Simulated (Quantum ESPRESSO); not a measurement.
# Quantum ESPRESSO run on LaP3 (P6_3/mmc, 8 atoms in the cell): self-consistent single point

Method: PBEsol, GBRV 1.5 ultrasoft (PBESOL) pseudopotentials (plane waves; Quantum ESPRESSO).

This input was run:

```fortran
&control
 calculation = 'scf',
 prefix = 'pwscf',
 outdir = './work',
 pseudo_dir = './',
 tprnfor = .true.,
 tstress = .true.,
/
&system
 ibrav = 0,
 celldm(1) = 11.04635607,
 nat = 8,
 ntyp = 2,
 ecutwfc = 40,
 ecutrho = 200,
 occupations = 'smearing',
 smearing = 'gaussian',
 degauss = 0.0073499,
/
&electrons
 conv_thr = 1e-10,
/
ATOMIC_SPECIES
La   138.9055  la_pbesol_v1.uspp.F.UPF
P     30.9738  p_pbesol_v1.5.uspp.F.UPF
ATOMIC_POSITIONS crystal
La    0.33333333    0.66666667    0.75000000
La    0.66666667    0.33333333    0.25000000
P     0.13655500    0.27311000    0.25000000
P     0.86344500    0.72689000    0.75000000
P     0.86344500    0.13655500    0.75000000
P     0.13655500    0.86344500    0.25000000
P     0.72689000    0.86344500    0.25000000
P     0.27311000    0.13655500    0.75000000
K_POINTS automatic
7 7 6  0 0 0
CELL_PARAMETERS alat
   1.00000000     0.00000000     0.00000000
  -0.50000000     0.86602540     0.00000000
   0.00000000     0.00000000     0.92242726
```

Output (repeated stretches shortened):

```
     Message from routine setup:
     using ibrav=0 with symmetry is DISCOURAGED, use correct ibrav instead
     G-vector sticks info
     --------------------
     sticks:   dense  smooth     PW     G-vecs:    dense   smooth      PW
     Sum        1675    1345    379                51327    36773    5655

     bravais-lattice index     =            0
     lattice parameter (alat)  =      11.0464  a.u.
     unit-cell volume          =    1076.7624 (a.u.)^3
     number of atoms/cell      =            8
     number of atomic types    =            2
     number of electrons       =        52.00
     number of Kohn-Sham states=           31
     kinetic-energy cutoff     =      40.0000  Ry
     charge density cutoff     =     200.0000  Ry
     scf convergence threshold =      1.0E-10
     mixing beta               =       0.7000
     number of iterations used =            8  plain     mixing
     Exchange-correlation= SLA  PW   PSX  PSC
                           (   1   4  10   8   0   0   0)

     crystal axes: (cart. coord. in units of alat)
               a(1) = (   1.000000   0.000000   0.000000 )
               a(2) = (  -0.500000   0.866025   0.000000 )
               a(3) = (   0.000000   0.000000   0.922427 )

     reciprocal axes: (cart. coord. in units 2 pi/alat)
               b(1) = (  1.000000  0.577350 -0.000000 )
               b(2) = (  0.000000  1.154701  0.000000 )
               b(3) = (  0.000000 -0.000000  1.084096 )

     ./la_pbesol_v1.uspp.F.UPF
     Pseudo is Ultrasoft + core correction, Zval = 11.0
     Using radial grid of  995 points,  8 beta functions with:
     Q(r) pseudized with  8 coefficients,  rinner =    1.700   1.700   1.700
                                                       1.700   1.700   1.700
                                                       1.700

     ./p_pbesol_v1.5.uspp.F.UPF
     Pseudo is Ultrasoft + core correction, Zval =  5.0
     Using radial grid of  903 points,  6 beta functions with:
     Q(r) pseudized with  8 coefficients,  rinner =    1.300   1.300   1.300
                                                       1.300   1.300

     atomic species   valence    mass     pseudopotential
     La               11.00   138.90550     La( 1.00)
     P                 5.00    30.97380     P ( 1.00)

     24 Sym. Ops., with inversion, found (12 have fractional translation)

   Cartesian axes

     site n.     atom                  positions (alat units)
         1        La     tau(   1) = (  -0.0000000   0.5773503   0.6918204  )
         2        La     tau(   2) = (   0.5000000   0.2886751   0.2306068  )
         3        P      tau(   3) = (   0.0000000   0.2365202   0.2306068  )
         4        P      tau(   4) = (   0.5000000   0.6295052   0.6918204  )
         5        P      tau(   5) = (   0.7951675   0.1182601   0.6918204  )
         6        P      tau(   6) = (  -0.2951675   0.7477653   0.2306068  )
         7        P      tau(   7) = (   0.2951675   0.7477653   0.2306068  )
         8        P      tau(   8) = (   0.2048325   0.1182601   0.6918204  )

     number of k points=    32  Gaussian smearing, width (Ry)=  0.0073
                       cart. coord. in units 2pi/alat
        k(    1) = (   0.0000000   0.0000000   0.0000000), wk =   0.0068027
        k(    2) = (   0.0000000   0.0000000   0.1806827), wk =   0.0136054
        k(    3) = (   0.0000000   0.0000000   0.3613654), wk =   0.0136054
   [... 29 lines left out ...]

     Dense  grid:    51327 G-vectors     FFT dimensions: (  50,  50,  48)

     Smooth grid:    36773 G-vectors     FFT dimensions: (  45,  45,  48)

     Initial potential from superposition of free atoms

     starting charge      51.9403, renormalised to      52.0000

     negative rho (up, down):  1.541E-01 0.000E+00

     Self-consistent Calculation

     iteration #  1     ecut=    40.00 Ry     beta= 0.70
     Davidson diagonalization with overlap
     ethr =  1.00E-02,  avg # of iterations =  2.0

     Threshold (ethr) on eigenvalues was too large:
     Diagonalizing with lowered threshold

     Davidson diagonalization with overlap
     ethr =  6.13E-04,  avg # of iterations =  2.8

     negative rho (up, down):  7.134E-02 0.000E+00

     total energy              =    -297.38058278 Ry
     estimated scf accuracy    <       0.28484023 Ry

     iteration #  2     ecut=    40.00 Ry     beta= 0.70
     Davidson diagonalization with overlap
     ethr =  5.48E-04,  avg # of iterations =  9.1

     negative rho (up, down):  8.410E-02 0.000E+00

     total energy              =    -297.43055928 Ry
     estimated scf accuracy    <       0.59143755 Ry

     iteration #  3     ecut=    40.00 Ry     beta= 0.70
     Davidson diagonalization with overlap
     ethr =  5.48E-04,  avg # of iterations =  4.2

     negative rho (up, down):  9.104E-02 0.000E+00

     total energy              =    -297.52068318 Ry
     estimated scf accuracy    <       0.01184186 Ry

   [... 7 blocks of this kind left out ...]

     iteration # 11     ecut=    40.00 Ry     beta= 0.70
     Davidson diagonalization with overlap
     ethr =  1.82E-11,  avg # of iterations =  5.2

     negative rho (up, down):  8.798E-02 0.000E+00

     total energy              =    -297.52926919 Ry
     estimated scf accuracy    <          6.4E-10 Ry

     iteration # 12     ecut=    40.00 Ry     beta= 0.70
     Davidson diagonalization with overlap
     ethr =  1.24E-12,  avg # of iterations =  7.2

     negative rho (up, down):  8.798E-02 0.000E+00

     End of self-consistent calculation

          k = 0.0000 0.0000 0.0000 (  4593 PWs)   bands (ev):

   -21.3424 -21.2966  -5.3949  -5.3949  -5.2378  -5.2376  -5.2376  -4.9454
    -3.5742  -1.0873   0.9102   0.9102   2.8217   2.8217   4.5864   4.5872
     5.5419   7.5498   7.5498   7.6483   7.6483   8.5391   8.5391   9.7600
     9.7600  11.1766  12.4205  12.5845  12.7504  13.3498  13.3498

          k = 0.0000 0.0000 0.1807 (  4563 PWs)   bands (ev):

   -21.3392 -21.2994  -5.3813  -5.3813  -5.2446  -5.2446  -5.2443  -5.0070
    -3.4198  -1.3179   0.9811   0.9811   2.5848   2.5848   4.7328   4.9588
     5.6534   7.3135   7.3135   8.1460   8.1460   8.3689   8.3689  10.4019
    10.4019  11.2566  11.3429  12.4746  12.8793  13.3733  13.4071

   [... 30 blocks of this kind left out ...]

     the Fermi energy is    11.0226 ev

!    total energy              =    -297.52926919 Ry
     estimated scf accuracy    <          1.1E-11 Ry
     smearing contrib. (-TS)   =      -0.00251445 Ry
     internal energy E=F+TS    =    -297.52675474 Ry

     The total energy is F=E-TS. E is the sum of the following terms:
     one-electron contribution =      22.35540118 Ry
     hartree contribution      =      17.20091159 Ry
     xc contribution           =    -133.27977395 Ry
     ewald contribution        =    -203.80329356 Ry

     convergence has been achieved in  12 iterations

     negative rho (up, down):  8.798E-02 0.000E+00

     Forces acting on atoms (cartesian axes, Ry/au):

     atom    1 type  1   force =     0.00000000   -0.00000000   -0.00000000
     atom    2 type  1   force =     0.00000000    0.00000000    0.00000000
     atom    3 type  2   force =    -0.00000000   -0.00162106   -0.00000000
     atom    4 type  2   force =     0.00000000    0.00162106    0.00000000
     atom    5 type  2   force =     0.00140388   -0.00081053   -0.00000000
     atom    6 type  2   force =    -0.00140388    0.00081053   -0.00000000
     atom    7 type  2   force =     0.00140388    0.00081053   -0.00000000
     atom    8 type  2   force =    -0.00140388   -0.00081053   -0.00000000

     Total force =     0.003971     Total SCF correction =     0.000003

     negative rho (up, down):  8.798E-02 0.000E+00
          total   stress  (Ry/bohr**3)                   (kbar)     P=      -33.16
  -0.00024264  -0.00000000   0.00000000          -35.69       -0.00        0.00
  -0.00000000  -0.00024264   0.00000000           -0.00      -35.69        0.00
   0.00000000   0.00000000  -0.00019101            0.00        0.00      -28.10

   JOB DONE.
```

The run converged in 12 iterations.

The starting cell comes from a database of computed structures (which also holds hypothetical and non-ambient phases and stackings), without a prior relaxation at this level. With a pressure of about -3 GPa the cell is away from its equilibrium volume at this level.

Cost on one core of a shared machine: roughly 3 min.
